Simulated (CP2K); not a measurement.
One base run on a (001) slab of KCl (cut from a parent of space group no. 225; 4 atoms in the cell) and variants with one or two settings moved

```yaml
crystal:
  lattice:
    - [4.52947, 0.00000, 0.00000]
    - [-4.52947, 4.52947, 0.00000]
    - [0.00000, 0.00000, 15.14190]
  atoms:
    - { symbol: Cl, position: [0.00000, 0.50000, 0.60375] }
    - { symbol: Cl, position: [0.00000, 0.00000, 0.39625] }
    - { symbol: K, position: [0.00000, 0.00000, 0.60375] }
    - { symbol: K, position: [0.00000, 0.50000, 0.39625] }
```

Base run A: CP2K with PBE, GPW, DZVP-MOLOPT-SR-GTH basis, GTH-PBE potentials (GTH_POTENTIALS), self-consistent single point.

Its settings: CUTOFF = 500 Ry; REL_CUTOFF = 60 Ry; SMEAR/METHOD = FERMI_DIRAC; ELECTRONIC_TEMPERATURE = 1578.21 K; KPOINTS/SCHEME = MONKHORST-PACK 7 7 1; XC_FUNCTIONAL = PBE; Cl/BASIS_SET = DZVP-MOLOPT-SR-GTH; Cl/POTENTIAL = GTH-PBE-q7; K/BASIS_SET = DZVP-MOLOPT-SR-GTH; K/POTENTIAL = GTH-PBE-q9; METHOD = GPW; EPS_DEFAULT = 1e-10; NGRIDS = 5; SCF_GUESS = ATOMIC; EPS_SCF = 1e-06; MAX_SCF = 100; ADDED_MOS = 6; MIXING/METHOD = BROYDEN_MIXING; MIXING/ALPHA = 0.3; MIXING/NBUFFER = 8.

The starting cell comes from a database of computed structures (which also holds hypothetical and non-ambient phases and stackings), without a prior relaxation at this level. The slab is cut from that crystal, and its faces are unrelaxed. Its lattice was rescaled in the plane by a random factor within 2.5 % of one. Spin polarisation is off, though cut faces can carry moments; a gap of a slab can lie between surface states. Values carry the incompleteness of an atom-centred basis.

ΔF is the free energy per atom less that of run A. A dash stands where there is no value to compare (another energy zero or no entropy term, no result, no spin, no clean gap, or a mesh too coarse for one). Total energies depend on the potentials, the functional and any Hubbard or dispersion term, so they are compared only between runs that share all of them.

```csv
run,change,ΔF (meV/atom),largest force (eV/Å),gap on the mesh (eV),k-points,valence electrons
A,base,0.00,0.053,4.808,25,32
B,CUTOFF: 500 Ry → 800 Ry; XC_FUNCTIONAL: PBE → MGGA_X_R2SCAN + MGGA_C_R2SCAN [r2SCAN],–,0.069,5.610,25,32
C,XC_FUNCTIONAL: PBE → GGA_X_B86_R + PW92; NON_LOCAL/TYPE: default → LMKLL; NON_LOCAL/CUTOFF: default → 100 Ry [rev-vdW-DF2],–,0.072,4.569,25,32
D,lattice scaled in the plane by 1.03; CUTOFF: 500 Ry → 300 Ry,20.0,0.078,4.662,25,32
E,vacuum of 22 angstrom (first run: 12 Å),0.00,0.053,4.813,25,32
F,KPOINTS/SCHEME: MONKHORST-PACK 7 7 1 → MACDONALD 16 16 1 0.03125 0.03125 0,0.00,0.053,4.808,130,32
G,"3 x 1 x 1 supercell, mesh divided and rounded up; ADDED_MOS: 6 → 16; KPOINTS/SCHEME: MONKHORST-PACK 7 7 1 → MONKHORST-PACK 3 7 1",0.00,0.053,4.808,11,96
H,SURFACE_DIPOLE_CORRECTION: default → T,0.00,0.053,4.808,25,32
I,ADDED_MOS: 6 → 38,0.00,0.053,4.808,25,32
J,MIXING/METHOD: BROYDEN_MIXING → DIRECT_P_MIXING; MIXING/NBUFFER: 8 → default; MIXING/BETA: 1.5 1/bohr → default,0.00,0.053,4.808,25,32
K,MIXING/ALPHA: 0.3 → 0.8,0.00,0.053,4.809,25,32
```

Run D against A: The free energy goes up by 20.0 meV/atom, the largest force goes from 0.053 to 0.078 eV/Å and the gap on the mesh goes from 4.808 to 4.662 eV.

Run H against A: The free energy stays essentially unchanged (within 1 meV/atom), the largest force stays at 0.053 eV/Å and the gap on the mesh stays at 4.808 eV.

Run B against A: The largest force goes from 0.053 to 0.069 eV/Å and the gap on the mesh goes from 4.808 to 5.610 eV.
